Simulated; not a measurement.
# Input and output of a self-consistent single point for Ti3Os (Fm-3m, 4 atoms in the cell) (unnamed code)

Computed with PBEsol, PAW files made with PBE (plane waves; the unnamed code).

Input as run:

Unnamed-code input:
```yaml
# Ti3Os
crystal:
  lattice:
    - [0.000000, 3.158970, 3.158970]
    - [3.158970, 0.000000, 3.158970]
    - [3.158970, 3.158970, 0.000000]
  atoms:
    - { symbol: Ti, position: [0.250000, 0.250000, 0.250000], spin: 1.0 }
    - { symbol: Ti, position: [0.750000, 0.750000, 0.750000], spin: 1.0 }
    - { symbol: Ti, position: [0.500000, 0.500000, 0.500000], spin: 1.0 }
    - { symbol: Os, position: [0.000000, 0.000000, 0.000000], spin: 1.0 }
kpoints:
  mp_grid: { grid: [8, 8, 8] }
hamiltonian:
  xc: pbesol
  pseudopotentials: { paw: { folder: ./paw }, kind: paw }
magnetization:
  spin_polarized: true
scf:
  occupations: { method: gaussian, width: 0.272 }
output:
  forces: true
  eigenvalues: true
  stress: true
```

The program printed (abridged):

```
WARN basis.ecutwfc = 420 eV, the default
WARN dft: RAYON_NUM_THREADS=1 ignored (pool sized by the plan → 1); use --threads N
Pseudopotentials: kind: paw
Pseudopotential: Ti, paw, valence charge 12
Pseudopotential: Os, paw, valence charge 16
Crystal: 4 atoms, lattice volume = 63.047 Å³
Basis set: ecut = 420 eV, 1243 PW (Γ), exchange–correlation on 60×60×60 points (8 copies of the dense FFT grid, shifted against one another)
Bands: 34, of which v1, the nominal top of the filled ones, is band 26 counted from 1 (25 counted from 0)
Symmetry: 48 space group operations
Space group: Fm-3m (ITA 225), of the structure as read, at distance tolerance 4.0e-5 Å
Magnetic group: BNS 225.116 (UNI 1618), of the structure as read, at distance tolerance 4.0e-5 Å
k-points: 29 of 512
PAW frozen core: Ti, regenerated for the run's functional, and the local potential with it
PAW frozen core: Os, regenerated for the run's functional, and the local potential with it
Initial density: superposition of atomic densities (chi_scale 0.1, normalization cell, long waves kept (reshape's long-wave potential 0.00 eV rms))
Starting moments: Σ|m| = 4 μB on 4 of 4 sites
Initial wavefunctions: pseudopotential atomic-orbital guess
Eigensolver: davidson
Functional: x = pbesol(κ = 0.804, μ = 0.12345679012345678), c = pbesol(β = 0.046)
SCF iter   1: F=—  HF=-18676.730792 eV  |F-HF|=—  |Δ(HF+E_count)|=         —  Δρ=7.16e-2 (↑7.16e-2 ↓4.09e-2)  dr2=6.76e0  dr2_m=9.84e-1  M=1.118 μB ∫|m|=1.126 μB  β_m=0.30  ethr=3.10e-3  ⟨swp⟩=3.1  Hψ=5752  notcnv=0
Mixer restart at iter 1: flushing history
all-band conjugate gradients solve this SCF's bands
preconditioner: auto → Kerker (q_TF=auto, 2.642 Å⁻¹)
spin=Collinear: Kerker preconditioning applied to the charge; magnetization (m = ρ↑ − ρ↓) channel mixes plain (no charge-response kernel on spin).
SCF iter   2: F=—  HF=-18675.859742 eV  |F-HF|=—  |Δ(HF+E_count)|=   8.71e-1  Δρ=4.85e-2 (↑4.85e-2 ↓2.61e-2)  dr2=2.38e0  dr2_m=5.06e-1  M=1.083 μB ∫|m|=1.091 μB  β_m=0.56  ethr=3.10e-3  ⟨swp⟩=2.0  Hψ=3227  notcnv=0  defer=63
SCF iter   3: F=—  HF=-18675.276731 eV  |F-HF|=—  |Δ(HF+E_count)|=   5.83e-1  Δρ=7.12e-3 (↑6.93e-3 ↓7.12e-3)  dr2=2.75e-2  dr2_m=1.90e-2  M=0.964 μB ∫|m|=1.022 μB  β_m=0.73  ethr=3.10e-3  ⟨swp⟩=2.1  Hψ=3359  notcnv=0  defer=96
SCF iter   4: F=—  HF=-18675.423483 eV  |F-HF|=—  |Δ(HF+E_count)|=   1.47e-1  Δρ=2.41e-3 (↑2.41e-3 ↓1.89e-3)  dr2=1.73e-2  dr2_m=7.51e-4  M=0.926 μB ∫|m|=1.006 μB  β_m=0.72  ethr=5.28e-5  ⟨swp⟩=2.0  Hψ=3794  notcnv=0  defer=82
SCF iter   5: F=—  HF=-18675.433936 eV  |F-HF|=—  |Δ(HF+E_count)|=   1.05e-2  Δρ=6.98e-4 (↑6.73e-4 ↓6.98e-4)  dr2=1.90e-3  dr2_m=1.73e-5  M=0.924 μB ∫|m|=1.009 μB  β_m=0.86  ethr=3.34e-5  ⟨swp⟩=2.0  Hψ=2571  notcnv=0  defer=81
SCF iter   6: F=—  HF=-18675.433237 eV  |F-HF|=—  |Δ(HF+E_count)|=   6.99e-4  Δρ=3.88e-4 (↑3.88e-4 ↓1.85e-4)  dr2=2.66e-4  dr2_m=1.23e-5  M=0.934 μB ∫|m|=1.020 μB  β_m=0.92  ethr=3.66e-6  ⟨swp⟩=2.0  Hψ=2566  notcnv=0  defer=81
SCF iter   7: F=—  HF=-18675.433497 eV  |F-HF|=—  |Δ(HF+E_count)|=   2.60e-4  Δρ=2.18e-4 (↑2.18e-4 ↓1.35e-4)  dr2=8.17e-5  dr2_m=7.10e-6  M=0.939 μB ∫|m|=1.026 μB  β_m=0.96  ethr=5.12e-7  ⟨swp⟩=2.0  Hψ=2628  notcnv=0  defer=81
   [... 2 lines left out ...]
SCF iter  10: F=—  HF=-18675.433542 eV  |F-HF|=—  |Δ(HF+E_count)|=   3.80e-6  Δρ=1.27e-4 (↑1.27e-4 ↓5.11e-5)  dr2=2.87e-5  dr2_m=1.81e-6  M=0.974 μB ∫|m|=1.065 μB  β_m=0.99  ethr=5.74e-9  ⟨swp⟩=2.6  Hψ=3771  notcnv=0  defer=81
SCF iter  11: F=—  HF=-18675.433549 eV  |F-HF|=—  |Δ(HF+E_count)|=   7.37e-6  Δρ=5.81e-5 (↑5.81e-5 ↓2.02e-5)  dr2=2.44e-6  dr2_m=6.34e-7  M=0.983 μB ∫|m|=1.075 μB  β_m=0.93  ethr=5.74e-9  ⟨swp⟩=2.0  Hψ=3456  notcnv=0  defer=81
SCF iter  12: F=—  HF=-18675.433550 eV  |F-HF|=—  |Δ(HF+E_count)|=   7.09e-7  Δρ=1.14e-5 (↑1.14e-5 ↓4.54e-6)  dr2=1.89e-7  dr2_m=2.04e-8  M=0.992 μB ∫|m|=1.085 μB  β_m=0.94  ethr=4.69e-9  ⟨swp⟩=2.0  Hψ=3436  notcnv=0  defer=81
SCF iter  13: F=—  HF=-18675.433550 eV  |F-HF|=—  |Δ(HF+E_count)|=   1.15e-7  Δρ=4.63e-6 (↑4.63e-6 ↓2.62e-6)  dr2=5.91e-8  dr2_m=7.76e-10  M=0.994 μB ∫|m|=1.087 μB  β_m=0.97  ethr=3.64e-10  ⟨swp⟩=2.0  Hψ=2842  notcnv=0  defer=81
SCF iter  14: F=—  HF=-18675.433550 eV  |F-HF|=—  |Δ(HF+E_count)|=   1.39e-8  Δρ=7.12e-7 (↑5.31e-7 ↓7.12e-7)  dr2=9.13e-10  dr2_m=4.37e-11  M=0.994 μB ∫|m|=1.087 μB  β_m=0.97  ethr=1.14e-10  ⟨swp⟩=2.0  Hψ=2590  notcnv=0  defer=81
SCF iter  15: F=-18675.433550 eV  HF=-18675.433550 eV  |F-HF|=1.18e-9  |Δ(HF+E_count)|=   1.01e-9  Δρ=6.26e-7 (↑6.26e-7 ↓4.39e-7)  dr2=1.25e-9  dr2_m=1.24e-11  M=0.994 μB ∫|m|=1.087 μB  ethr=1.76e-12  ⟨swp⟩=5.8  Hψ=6291  notcnv=0
SCF 1 converged in 15 iterations: F = -18675.433550 eV  dr2 = 1.25e-9
the search or the solves at the SCF's close seem to have found levels that the self-consistency loop had missed (the run counts 1) …
SCF converged after 15 iterations
Magnetization: 0.9942 μB (26.4971 up, 25.5029 down)
Absolute magnetization: 1.0870 μB (∫|ρ↑−ρ↓|, with the PAW one-centre terms)
Spin contamination: 0.0187 ħ² per cell (⟨S²⟩ above its minimum at these occupations)
Per-site moments (μB) at R_I (Å): [(0.16782094134864342, 1.128496161289583), (0.1678209413486433, 1.128496161289583), (0.461266272530522, 1.128496161289583), (-0.04538228173939732, 1.128496161289583)]
Free energy (F): -18675.433550 eV
Harris-Foulkes:  -18675.433550 eV  (|F-HF|=1.18e-9)
Internal energy: -18675.191567 eV  (E = F + TS)
E sigma→0 (E₀):  -18675.312559 eV
Entropy (-TS):   -0.241983 eV (-60.496 meV/atom)
Fermi energy:    16.302658 eV
--- Per-component energies (eV) ---
  E_band       = -559.735699
  E_kinetic    = 1333.733358
  E_local      = -3560.294827  (includes V_loc(G=0)·N_el)
  E_nonlocal   = 385.623701
  E_hartree    = 1367.487159
  E_xc         = -578.339487
  E_vxc        = -681.006153  (∫ρ·V_xc dr)
  E_paw        = -11966.617716  (= ΣΔE_a)
  E_vpaw       = -772.766385  (= ΣTr[D̂ρ^β])
  E_aug_tail   = 0.000202  (compensation charges beyond the density's cutoff)
  E_ewald      = -5657.450110
  E_core_change = 0.666151  (= ΣΔE_core)
  E_smearing   = -0.241983  (= −TS)
  E_closure    = 0.000000  (closes the sum)
  Σ components = -18675.433550   (vs F -18675.433550, Δ=0.00e0)
--- Forces (eV/Å), atoms counted from 1 ---
  atom   1  Ti     0.00000000     0.00000000     0.00000000
   [... zero for the other atoms too ...]
  max |Σ_I F_I| component: 6.48e-17 eV/Å
--- Stress (GPa, compression-positive) ---
       -7.035242       0.000000       0.000000
       -0.000000      -7.035242      -0.000000
       -0.000000       0.000000      -7.035242
  P = ⅓ Tr σ = -7.0352 GPa (-70.352 kbar)
  The stress holds the Pulay correction. Without it, at fixed plane waves, as pw.x and ABINIT print it: P = -7.0877 GPa
--- Band table (eV; the first three rows and the last of 58) ---
  k-point 0 ↑: bands = ["-69.3323", "-40.1088", "-39.8927", "-39.8573", "-28.6606", "-28.6606", "-28.6606", "-16.5842", "-16.5842", "-16.5842", "-16.3867", "-16.3867", "-16.3867", "-16.0924", "-16.0924", "-16.0924", "9.1537", "12.6388", "12.6388", [...]
  k-point 1 ↑: bands = ["-69.3323", "-40.1022", "-39.8945", "-39.8624", "-28.6608", "-28.6608", "-28.6604", "-16.6032", "-16.5986", "-16.5986", "-16.3714", "-16.3714", "-16.3442", "-16.1174", "-16.0929", "-16.0929", "9.3774", "12.7595", "12.7595", [...]
  k-point 2 ↑: bands = ["-69.3323", "-40.0845", "-39.9001", "-39.8754", "-28.6611", "-28.6611", "-28.6597", "-16.6272", "-16.6272", "-16.6187", "-16.3410", "-16.3410", "-16.2845", "-16.1651", "-16.0940", "-16.0940", "10.0091", "13.0863", "13.0863", [...]
  k-point 28 ↓: bands = ["-69.3556", "-39.7740", "-39.7740", "-39.6155", "-28.6930", "-28.6899", "-28.6899", "-16.4891", "-16.3304", "-16.3304", "-16.2519", "-16.0750", "-16.0738", "-15.8558", "-15.8558", "-15.7981", "12.3770", "12.8025", "12.9913", [...]
```

The run converged in 15 iterations.

The starting cell comes from a database of computed structures (which also holds hypothetical and non-ambient phases and stackings), without a prior relaxation at this level. Spin-orbit coupling is off. Only a parallel start (1 μB on each atom) was run; other magnetic orders were not tried. The moments are small, and may depend on the wide smearing (0.272 eV). With a pressure of about -7 GPa the cell is away from its equilibrium volume at this level. The unnamed code's pressure includes its estimate of the finite-basis (Pulay) stress.
